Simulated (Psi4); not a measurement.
Psi4 1.11, B3LYP/def2-svp, scf_type pk: W(O)(F)2(Cl)2 ([O]=[W]([F])([F])([Cl])[Cl]), 6 atoms. The geometry is a generated start, not checked to be a minimum at this level.

```json
{
  "task": "energy",
  "method": "b3lyp",
  "basis": "def2-svp",
  "memory": "7 GB",
  "e_convergence": "1e-08",
  "d_convergence": "1e-07",
  "guess": "auto, which took SAD (default)",
  "diis_max_vecs": "10 (default)",
  "scf_initial_accelerator": "adiis (default)",
  "dft_radial_points": "75 (default)",
  "dft_spherical_points": "302 (default)",
  "effective_core_potentials": "those of the basis set, past Kr",
  "basis_functions": "110",
  "grid_points": "130113"
}
```

```xyz
6

W      0.0987     0.0464     0.1002
O      1.3460    -0.1530     1.1838
F      0.3653     1.5960    -0.9088
F     -1.2163     1.1411     0.8482
Cl     0.7351    -1.0161    -1.7576
Cl    -1.3288    -1.6144     0.5342
```
Charge 0, spin multiplicity 1.

The reference run uses exact four-centre integrals (scf_type = pk). Single runs; times are not shown.

Settings tried, all else as in the reference:
- scf_type = direct, screening = density, ints_tolerance = 1e-07
- scf_type = direct, screening = csam (default), ints_tolerance = 1e-09
- scf_type = direct, screening = density, ints_tolerance = 1e-05
- scf_type = direct, screening = density, ints_tolerance = 1e-09
- scf_type = direct, screening = csam (default), ints_tolerance = 1e-07
- scf_type = direct, screening = csam (default), ints_tolerance = 1e-05

Q: Which settings reproduce the reference to 1.0 meV/atom in energy?

A: Within it: scf_type = direct, screening = density, ints_tolerance = 1e-09; scf_type = direct, screening = csam (default), ints_tolerance = 1e-09; scf_type = direct, screening = density, ints_tolerance = 1e-07; scf_type = direct, screening = csam (default), ints_tolerance = 1e-07; scf_type = direct, screening = csam (default), ints_tolerance = 1e-05. At the edge (between 0.75 and 1.33 times the tolerance): scf_type = direct, screening = density, ints_tolerance = 1e-05. That one, at −1.1 meV/atom, just misses the tolerance; no setting lies further out.

| setting | energy against the reference |
|---|---|
| scf_type = direct, screening = density, ints_tolerance = 1e-09 | under 0.001 meV/atom |
| scf_type = direct, screening = csam (default), ints_tolerance = 1e-09 | under 0.001 meV/atom |
| scf_type = direct, screening = density, ints_tolerance = 1e-07 | −0.0015 meV/atom |
| scf_type = direct, screening = csam (default), ints_tolerance = 1e-07 | −0.0066 meV/atom |
| scf_type = direct, screening = csam (default), ints_tolerance = 1e-05 | +0.23 meV/atom |
| scf_type = direct, screening = density, ints_tolerance = 1e-05 | −1.1 meV/atom |

Total energies are compared; such shifts often cancel in part in energy differences. No test of the SCF solution's stability was run. The tolerance is a choice made for this comparison.
